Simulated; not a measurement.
## Effect of pressure 22.5 GPa on MgTe

Start from MgTe in the wurtzite structure (space group P6_3mc, No. 186; a = 4.609 Å, c = 7.500 Å).

Now apply this change: cell and atoms relaxed at a pressure of 22.5 GPa.

Level of theory: plane-wave PAW DFT at the PBE level (unnamed code 420 eV), spin-orbit coupling left out. Γ-centred 8×8×5 mesh, Fermi–Dirac width 0.05 eV.

| quantity | base | changed | shift |
|---|---|---|---|
| volume per atom | 34.49 Å³ | 23.48 Å³ | -11.01 Å³ |
| shortest interatomic distance | 2.818 Å | 2.560 Å | -0.2574 Å |
| enthalpy H = E + PV relative to the base's energy | – | +3.85 eV/atom | – |
| band gap (an upper bound: an edge found on the path is not a true extremum; the base alone) | 2.37 eV | 0.76 eV | -1.61 eV |

Final structure:

```xyz
4
Lattice="4.4346 0.0000 0.0000 -2.2173 3.8404 0.0000 0.0000 0.0000 5.5149" Properties=species:S:1:pos:R:3 pbc="T T T"
Mg     0.0000     2.5603     5.1729
Mg     2.2173     1.2801     2.4155
Te     0.0000     2.5603     2.4155
Te     2.2173     1.2801     5.1729
```

Cost of the whole job for the changed cell (relaxation, final SCF and bands): around 100 core-seconds (rough).

From pressure 22.5 GPa on, the axis ratios lie over 15 % from the base's, so the cell there is far from its starting form. With Te present, leaving out spin-orbit coupling can change the band edges. Load acts through the strain it causes; cell and atoms are relaxed under it. No phonon test of stability was made. Tetrahedral semiconductors of this kind turn to denser phases somewhere between about 1 and 50 GPa; those were not computed, so compressed cells here can lie past the real transition. Along this pressure series the structure jumps between pressure 15 GPa and pressure 22.5 GPa; cells beyond that are another form of it.
